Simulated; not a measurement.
In2HgTe4, response to strain

Take In₂HgTe₄ (space group I-4, No. 82; a = 6.2314 Å, c = 12.4046 Å) as the base.

Strains are applied to the cell and any free atomic positions relax.

Level of theory: plane-wave PAW DFT at the PBEsol level (unnamed code 420 eV), without spin-orbit coupling.

| variant | band gap | volume per atom | width of the top valence band |
|---|---|---|---|
| base | 0.50 eV | 34.41 Å³ | 1.12 eV |
| isotropic strain −3.00 % | 0.47 eV | 31.40 Å³ | 1.41 eV |
| isotropic strain −2.25 % | … | 32.14 Å³ | … |
| isotropic strain −1.50 % | 0.49 eV | 32.88 Å³ | 1.27 eV |
| isotropic strain −0.75 % | 0.49 eV | 33.64 Å³ | 1.19 eV |

Q: Fill in the withheld entries from the trend.

A: 
- isotropic strain −2.25 %, band gap: 0.48 eV
- isotropic strain −2.25 %, width of the top valence band: 1.34 eV

Spin-orbit coupling, missing from the scalar runs, can matter with Hg and Te. No phonon test of stability was made.
